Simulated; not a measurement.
Starting geometry of a relaxation of a model of amorphous Hf18O37Zn, as a machine-learned potential (CHGNet) left it. It is a model cell: composition and starting density were chosen by hand, and all elements were melted together.

```yaml
crystal:
  lattice:
    - [8.97818, 0.00000, 0.00000]
    - [0.00000, 8.97818, 0.00000]
    - [0.00000, 0.00000, 8.97818]
  atoms:
    - { symbol: Hf, position: [0.04190, 0.96399, 0.46589] }
    - { symbol: Hf, position: [0.79954, 0.52846, 0.49092] }
    - { symbol: Hf, position: [0.48343, 0.27424, 0.21111] }
    - { symbol: Hf, position: [0.82836, 0.36682, 0.14634] }
    - { symbol: Hf, position: [0.96342, 0.72305, 0.19715] }
    - { symbol: Hf, position: [0.36516, 0.03947, 0.61195] }
    - { symbol: Hf, position: [0.79292, 0.02924, 0.96146] }
    - { symbol: Hf, position: [0.58836, 0.73904, 0.70421] }
    - { symbol: Hf, position: [0.10322, 0.34391, 0.39882] }
    - { symbol: Hf, position: [0.17696, 0.86271, 0.85946] }
    - { symbol: Hf, position: [0.29853, 0.86991, 0.21724] }
    - { symbol: Hf, position: [0.29757, 0.53869, 0.01545] }
    - { symbol: Hf, position: [0.68182, 0.88070, 0.38572] }
    - { symbol: Hf, position: [0.17498, 0.20235, 0.03080] }
    - { symbol: Hf, position: [0.59869, 0.71175, 0.06444] }
    - { symbol: Hf, position: [0.95335, 0.56898, 0.86773] }
    - { symbol: Hf, position: [0.58981, 0.34114, 0.83811] }
    - { symbol: Hf, position: [0.69044, 0.19669, 0.55178] }
    - { symbol: O, position: [0.07302, 0.91951, 0.24663] }
    - { symbol: O, position: [0.18423, 0.65923, 0.17996] }
    - { symbol: O, position: [0.27857, 0.87745, 0.44357] }
    - { symbol: O, position: [0.67113, 0.84912, 0.88559] }
    - { symbol: O, position: [0.52640, 0.13276, 0.38698] }
    - { symbol: O, position: [0.88265, 0.76111, 0.41163] }
    - { symbol: O, position: [0.77036, 0.88310, 0.15800] }
    - { symbol: O, position: [0.26810, 0.34254, 0.22883] }
    - { symbol: O, position: [0.80694, 0.39179, 0.91356] }
    - { symbol: O, position: [0.59286, 0.94940, 0.58786] }
    - { symbol: O, position: [0.90452, 0.32721, 0.52550] }
    - { symbol: O, position: [0.83412, 0.04746, 0.44759] }
    - { symbol: O, position: [0.19222, 0.50261, 0.50802] }
    - { symbol: O, position: [0.07329, 0.86349, 0.66045] }
    - { symbol: O, position: [0.26372, 0.06663, 0.81685] }
    - { symbol: O, position: [0.35994, 0.78076, 0.00449] }
    - { symbol: O, position: [0.65210, 0.41281, 0.62723] }
    - { symbol: O, position: [0.01373, 0.05490, 0.94948] }
    - { symbol: O, position: [0.49499, 0.52340, 0.14206] }
    - { symbol: O, position: [0.73763, 0.14437, 0.77800] }
    - { symbol: O, position: [0.51477, 0.81872, 0.24725] }
    - { symbol: O, position: [0.61918, 0.67838, 0.48777] }
    - { symbol: O, position: [0.83014, 0.63433, 0.69578] }
    - { symbol: O, position: [0.33536, 0.07911, 0.14146] }
    - { symbol: O, position: [0.98794, 0.76956, 0.96658] }
    - { symbol: O, position: [0.48364, 0.21246, 0.67739] }
    - { symbol: O, position: [0.39011, 0.32151, 0.96605] }
    - { symbol: O, position: [0.68090, 0.37198, 0.31987] }
    - { symbol: O, position: [0.99888, 0.23280, 0.19353] }
    - { symbol: O, position: [0.80093, 0.59887, 0.07941] }
    - { symbol: O, position: [0.53122, 0.57577, 0.85989] }
    - { symbol: O, position: [0.17582, 0.14587, 0.50064] }
    - { symbol: O, position: [0.37387, 0.81650, 0.70857] }
    - { symbol: O, position: [0.18087, 0.62224, 0.82172] }
    - { symbol: O, position: [0.94696, 0.50523, 0.29932] }
    - { symbol: O, position: [0.66529, 0.19764, 0.07118] }
    - { symbol: O, position: [0.09898, 0.41145, 0.97808] }
    - { symbol: Zn, position: [0.23596, 0.68603, 0.58631] }
```

All values below come from PBE, scalar-relativistic without spin-orbit coupling (plane waves to 420 eV, PAW). Sampling: the zone centre alone; Fermi-Dirac width 0.02 eV; no spin polarisation. The cell may change its shape at fixed volume.

Neighbours within Hf-Hf 3.34 Å, Hf-O 2.72 Å, Hf-Zn 3.01 Å, O-O 1.58 Å, O-Zn 2.26 Å, Zn-Zn 2.68 Å count as bonded. Two cations that share two anions don't count as bonded, nor two that share one unless they lie closer than Hf-Hf 3.25 Å, Hf-Zn 2.93 Å, Zn-Zn 2.61 Å.

Task: What does the relaxation do?

Result: The energy falls by 27 meV/atom in 23 steps, and the largest force component goes from 0.45 to 0.018 eV/Å. Self-consistency was reached. Stress components of up to 0.4 GPa stay. Mean coordination at one set of cut-offs (metal atoms count anions alone where O, N, F or Cl are present): Hf 6.67 to 6.56, O 3.35 to 3.27, Zn 4.00 to 3.00.

Task: Which 12 atoms move most, and how (Å, apart from the cell's own change and a common shift)?

Result: 
```json
[
 {"atom": "O31", "dx": "-0.83", "dy": "-0.05", "dz": "0.25"},
 {"atom": "O21", "dx": "-0.41", "dy": "-0.63", "dz": "-0.08"},
 {"atom": "Hf2", "dx": "0.43", "dy": "0.09", "dz": "0.32"},
 {"atom": "O46", "dx": "-0.21", "dy": "-0.41", "dz": "0.00"},
 {"atom": "O26", "dx": "0.27", "dy": "0.22", "dz": "0.29"},
 {"atom": "O32", "dx": "-0.24", "dy": "0.36", "dz": "0.10"},
 {"atom": "O37", "dx": "0.35", "dy": "-0.09", "dz": "-0.25"},
 {"atom": "O23", "dx": "-0.15", "dy": "-0.34", "dz": "0.00"},
 {"atom": "O35", "dx": "0.34", "dy": "0.05", "dz": "0.13"},
 {"atom": "O29", "dx": "0.00", "dy": "-0.26", "dz": "-0.24"},
 {"atom": "O49", "dx": "-0.24", "dy": "-0.10", "dz": "-0.22"},
 {"atom": "Zn56", "dx": "-0.25", "dy": "-0.21", "dz": "0.08"}
]
```
